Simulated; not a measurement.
**As: stacking variants**

Start from As in the A7 type structure (space group R-3m, No. 166; a = 3.7611 Å, c = 10.7335 Å (hexagonal axes); layered).

Each stacking is fully relaxed; a/√3 is a third of the long diagonal of a hexagonal layer's cell, and shifts in brackets are in units of the in-plane vectors.

The values are results of Kohn–Sham DFT with the r2SCAN+rVV10 functional, run with PAW and 500 eV plane waves, no spin-orbit coupling, not measurements.

Notes on the quantities. energy relative to the base: σ→0; to 0.01 eV only: unlike meshes or grids.

```json
[
 {"change": "base", "energy relative to the base": "0.00 eV/atom", "volume per atom": "21.91 Å³"},
 {"change": "two layers a cell, second turned by 180° and not shifted, start P6_3mc", "energy relative to the base": "0.00 eV/atom", "volume per atom": "24.34 Å³"},
 {"change": "two layers a cell, second shifted by a/√3 one way, start P-3m1", "energy relative to the base": "+0.03 eV/atom", "volume per atom": "27.76 Å³"},
 {"change": "one layer a cell, next layer shifted by a/√3 one way, start R-3m", "energy relative to the base": "+0.04 eV/atom", "volume per atom": "29.66 Å³"},
 {"change": "one layer a cell, next layer not shifted, start P-3m1", "energy relative to the base": "0.00 eV/atom", "volume per atom": "25.15 Å³"},
 {"change": "two layers a cell, second turned by 180° and shifted by a/√3 the other way, start P6_3/mmc", "energy relative to the base": "+0.05 eV/atom", "volume per atom": "29.90 Å³"}
]
```

No phonon test of stability was made.
